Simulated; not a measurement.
## Step by step: surface energy of the Sc(0001) slab, the mean of its two faces

We look at the surface energy of the Sc(0001) slab, the mean of its two faces. Reaction: 16 Sc (hcp) → cell A.

A: a slab of Sc (hcp, P6₃/mmc) cut along (0001), 16 atoms, hexagonal cell of 3.32 Å (9.5 Å²), symmetry P-3m1 within 0.02 Å, 38.7 Å thick under 16 Å of vacuum, in-plane vectors held at the crystal's; planes from bottom to top: Sc × 16; all atoms within 0.5 Å of the crystal's sites, in a cell too small to show a reconstruction; spin state with PBE: run without spin.

Method: PAW, neutral cells at 0 K with nuclei at rest, on structures from PBE. The program runs with its PAW set soft_1. Other levels take these structures. The lattices are those relaxed with PBE, so at other levels the solids can be strained. A dispersion term (D3(BJ), or D4 for r2SCAN) was computed beside these levels and is taken off wherever the name lacks it. Space groups of crystals are read within 0.01 Å.

Total energies of the cells in eV, at zero smearing width. They compare only within one column; the weights balance every element.

| cell | atoms | weight | r2SCAN |
|---|---|---|---|
| A: Sc(0001) slab | 16 | +1 | -34247.35274 |
| Sc (hcp) | 2 | −8 | -4281.12412 |

r2SCAN: (-34247.35274) − 8 × (-4281.12412) = 1.6402 eV; dividing by 2 × 9.533 Å² and converting at 16.022 J/m² per eV/Å² gives 1.38 J/m².
